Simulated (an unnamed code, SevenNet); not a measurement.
For MoGe₂ (I4/mmm, No. 139, 3 atoms in the cell; start mp-10201), the machine-learned potential SevenNet-0 (trained on PBE and PBE+U data) gives:

equilibrium lattice constant a: 3.341 Å
lattice parameter c: 8.302 Å
enthalpy of formation: -0.215 eV/atom

What does r²SCAN+rVV10 (plane waves, PAW; the unnamed code) give for the same quantities?


- lattice constant a: 3.309 Å (falls by 1.0 %)
- lattice parameter c: 8.173 Å (drops by 1.6 %)
- formation enthalpy: -0.139 eV/atom (moves by +0.076 eV/atom)

Changes are worked out from the printed values.

Unless a cell is named, each level is at its own relaxed cell (SevenNet-0 15.44, r²SCAN+rVV10 14.92 Å³/atom).

Caveats: the relaxation could not lower the start's symmetry, so the cell can be a saddle point above a distorted one (SevenNet-0, r²SCAN+rVV10). The unnamed code's density-functional and Hartree–Fock values are scalar-relativistic unless marked +SOC, with PAW data made under PBE.

A start named mp-… is a Materials Project structure, which need not be a measured phase.
